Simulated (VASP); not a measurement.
## Si: energy against strain

Si (diamond, Fd-3m, 20.441 Å³/atom at rest, cube axes along x, y and z) under an equal strain ε along x and y, with z held. PBE in VASP (plane waves, PAW), 480 eV, 10×10×10 Γ-centred mesh, Gaussian smearing 0.05 eV; ions are relaxed within the symmetry of each cell.

Here s stands for strain and y for E less E0.

```csv
strain (%),E less E0 (meV/atom)
-3.00,?
-1.50,6.30
-1.00,2.78
-0.50,0.70
0.00,0.00
0.50,0.64
1.00,2.58
1.50,5.77
```

Fit y of the 7 rows that show it with a parabola. Least squares gives y = -0.001 - 0.1464·s + 2.6824·s². Residuals (row less fit): 0.046, -0.048, -0.043, 0.001, 0.044, 0.045, -0.045; standard error 0.055 (degrees of freedom: 4). Twice the quadratic coefficient over the volume, 2 × 2.6824 meV × 10⁴ × 0.1602 / 20.441 Å³, is the elastic constants 2(C11 + C12) = 421 ± 4 GPa.

Q: Estimate the missing y (s = -3.00); what did the run itself give?

A: y = -0.001 - 0.1464 × (-3.0) + 2.6824 × (-3.0)² = 24.580 meV/atom. The calculation gives 25.90 meV/atom, 1.320 meV/atom above the prediction (5.1 % of the range of y in the table). The row lies outside the fitted rows, so this is an extrapolation. From the scatter of the fitted rows alone, a prediction at this place has a standard error of 0.211 meV/atom, so the miss is 6.3 times that.

One order more, fitted to all 13 runs of the series, follows each within 0.01, so the miss is the next term of a smooth law. Rows are the converged runs of the series near zero and its far end; series whose fitted rows scatter by over a few per cent of the range, as at a crossing or softening among them, aren't shown in this form. Most that stay on the fit to the last digits aren't either.
